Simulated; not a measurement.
A structure of fcc Pt (1 1 1) on wurtzite AlN (1 1 0) (film strained to the substrate, started from cuts of the bulks and a machine-learned relaxation; slabs Al18N18 and Pt16, which can lie off the formulas) off equilibrium:

```
CELL_PARAMETERS angstrom
      5.42176     0.00000     0.05142
      0.00000     5.01816    -0.04956
      1.14027    -1.50640    23.65799
ATOMIC_POSITIONS crystal
  Al 0.95923 0.52986 0.04360
  Al 0.62088 0.02989 0.04337
  N  0.94461 0.90107 0.04589
  N  0.63504 0.40107 0.04574
  Al 0.44439 0.55011 0.10783
  Al 0.10471 0.05016 0.10786
  N  0.43533 0.92948 0.11008
  N  0.11268 0.42958 0.11009
  Al 0.92474 0.57689 0.17541
  Al 0.59094 0.07690 0.17537
  N  0.92366 0.95633 0.17549
  N  0.59189 0.45628 0.17542
  Al 0.40802 0.60135 0.24147
  Al 0.07464 0.10138 0.24149
  N  0.40764 0.98077 0.24146
  N  0.07496 0.48071 0.24149
  Al 0.89119 0.62522 0.30766
  Al 0.55816 0.12515 0.30765
  N  0.89113 0.00461 0.30762
  N  0.55811 0.50465 0.30764
  Al 0.37439 0.64890 0.37378
  Al 0.04156 0.14893 0.37373
  N  0.37448 0.02848 0.37385
  N  0.04148 0.52843 0.37385
  Al 0.85797 0.67311 0.43985
  Al 0.52456 0.17330 0.43986
  N  0.85724 0.05258 0.43989
  N  0.52514 0.55266 0.43997
  Al 0.34347 0.69798 0.50715
  Al 0.00483 0.19779 0.50712
  N  0.33629 0.07548 0.50534
  N  0.01301 0.57526 0.50533
  Al 0.82771 0.72972 0.57170
  Al 0.48880 0.22998 0.57171
  N  0.81298 0.09837 0.56937
  N  0.50426 0.59858 0.56949
  Pt 0.26251 0.14419 0.66224
  Pt 0.77095 0.15199 0.66052
  Pt 0.01080 0.64426 0.66202
  Pt 0.50318 0.65175 0.66066
  Pt 0.23525 0.88639 0.75975
  Pt 0.73586 0.88824 0.75753
  Pt 0.98552 0.38644 0.75987
  Pt 0.48741 0.38832 0.75754
  Pt 0.21211 0.62671 0.85669
  Pt 0.71211 0.63064 0.85687
  Pt 0.95930 0.12798 0.85758
  Pt 0.46135 0.12928 0.85595
  Pt 0.18601 0.35865 0.95377
  Pt 0.67883 0.36961 0.95434
  Pt 0.94590 0.86846 0.95459
  Pt 0.43976 0.86023 0.95335
```

Method: PBE (plane waves to 420 eV, PAW). Scalar-relativistic, without spin–orbit coupling; the runs are not spin-polarised. Its k-point mesh 5×5×1, Fermi–Dirac width 0.05 eV.

What forces act on the atoms (eV/Å, in the order given), and what is the pressure?


```json
[
 {"atom": "Al1", "Fx": "0.423", "Fy": "-0.330", "Fz": "0.673"},
 {"atom": "Al2", "Fx": "-0.393", "Fy": "-0.356", "Fz": "0.675"},
 {"atom": "N3", "Fx": "-0.454", "Fy": "-0.180", "Fz": "-0.198"},
 {"atom": "N4", "Fx": "0.446", "Fy": "-0.202", "Fz": "-0.219"},
 {"atom": "Al5", "Fx": "-0.496", "Fy": "0.240", "Fz": "0.317"},
 {"atom": "Al6", "Fx": "0.482", "Fy": "0.223", "Fz": "0.330"},
 {"atom": "N7", "Fx": "0.170", "Fy": "0.163", "Fz": "-0.473"},
 {"atom": "N8", "Fx": "-0.166", "Fy": "0.146", "Fz": "-0.477"},
 {"atom": "Al9", "Fx": "0.043", "Fy": "-0.122", "Fz": "-0.004"},
 {"atom": "Al10", "Fx": "-0.051", "Fy": "-0.131", "Fz": "-0.017"},
 {"atom": "N11", "Fx": "-0.041", "Fy": "0.087", "Fz": "-0.249"},
 {"atom": "N12", "Fx": "0.046", "Fy": "0.090", "Fz": "-0.253"},
 {"atom": "Al13", "Fx": "-0.039", "Fy": "-0.105", "Fz": "-0.068"},
 {"atom": "Al14", "Fx": "0.031", "Fy": "-0.110", "Fz": "-0.078"},
 {"atom": "N15", "Fx": "0.003", "Fy": "0.110", "Fz": "0.089"},
 {"atom": "N16", "Fx": "-0.007", "Fy": "0.118", "Fz": "0.080"},
 {"atom": "Al17", "Fx": "0.029", "Fy": "-0.139", "Fz": "-0.028"},
 {"atom": "Al18", "Fx": "-0.037", "Fy": "-0.133", "Fz": "-0.027"},
 {"atom": "N19", "Fx": "0.000", "Fy": "0.117", "Fz": "0.027"},
 {"atom": "N20", "Fx": "0.006", "Fy": "0.115", "Fz": "0.022"},
 {"atom": "Al21", "Fx": "-0.006", "Fy": "-0.087", "Fz": "0.045"},
 {"atom": "Al22", "Fx": "0.009", "Fy": "-0.094", "Fz": "0.058"},
 {"atom": "N23", "Fx": "-0.002", "Fy": "0.121", "Fz": "-0.056"},
 {"atom": "N24", "Fx": "-0.006", "Fy": "0.124", "Fz": "-0.055"},
 {"atom": "Al25", "Fx": "0.052", "Fy": "-0.106", "Fz": "0.010"},
 {"atom": "Al26", "Fx": "-0.059", "Fy": "-0.117", "Fz": "0.009"},
 {"atom": "N27", "Fx": "-0.043", "Fy": "0.117", "Fz": "0.213"},
 {"atom": "N28", "Fx": "0.044", "Fy": "0.120", "Fz": "0.196"},
 {"atom": "Al29", "Fx": "-0.457", "Fy": "0.243", "Fz": "-0.269"},
 {"atom": "Al30", "Fx": "0.491", "Fy": "0.265", "Fz": "-0.290"},
 {"atom": "N31", "Fx": "0.152", "Fy": "0.258", "Fz": "0.461"},
 {"atom": "N32", "Fx": "-0.152", "Fy": "0.264", "Fz": "0.445"},
 {"atom": "Al33", "Fx": "0.376", "Fy": "-0.506", "Fz": "-0.705"},
 {"atom": "Al34", "Fx": "-0.341", "Fy": "-0.521", "Fz": "-0.749"},
 {"atom": "N35", "Fx": "-0.445", "Fy": "-0.129", "Fz": "0.248"},
 {"atom": "N36", "Fx": "0.411", "Fy": "-0.125", "Fz": "0.197"},
 {"atom": "Pt37", "Fx": "-0.082", "Fy": "0.248", "Fz": "-0.036"},
 {"atom": "Pt38", "Fx": "0.470", "Fy": "0.194", "Fz": "-0.550"},
 {"atom": "Pt39", "Fx": "0.029", "Fy": "0.207", "Fz": "-0.051"},
 {"atom": "Pt40", "Fx": "-0.452", "Fy": "0.219", "Fz": "-0.462"},
 {"atom": "Pt41", "Fx": "-0.003", "Fy": "-0.111", "Fz": "0.445"},
 {"atom": "Pt42", "Fx": "-0.001", "Fy": "-0.072", "Fz": "0.249"},
 {"atom": "Pt43", "Fx": "-0.001", "Fy": "-0.154", "Fz": "0.348"},
 {"atom": "Pt44", "Fx": "0.014", "Fy": "0.063", "Fz": "0.407"},
 {"atom": "Pt45", "Fx": "-0.025", "Fy": "-0.040", "Fz": "-0.352"},
 {"atom": "Pt46", "Fx": "-0.004", "Fy": "-0.046", "Fz": "-0.264"},
 {"atom": "Pt47", "Fx": "0.004", "Fy": "-0.146", "Fz": "-0.323"},
 {"atom": "Pt48", "Fx": "0.030", "Fy": "0.045", "Fz": "-0.420"},
 {"atom": "Pt49", "Fx": "-0.048", "Fy": "0.051", "Fz": "0.051"},
 {"atom": "Pt50", "Fx": "-0.416", "Fy": "-0.004", "Fz": "0.543"},
 {"atom": "Pt51", "Fx": "0.438", "Fy": "0.032", "Fz": "0.480"},
 {"atom": "Pt52", "Fx": "0.029", "Fy": "0.081", "Fz": "0.057"}
]
```

Pressure: 1.12 GPa.
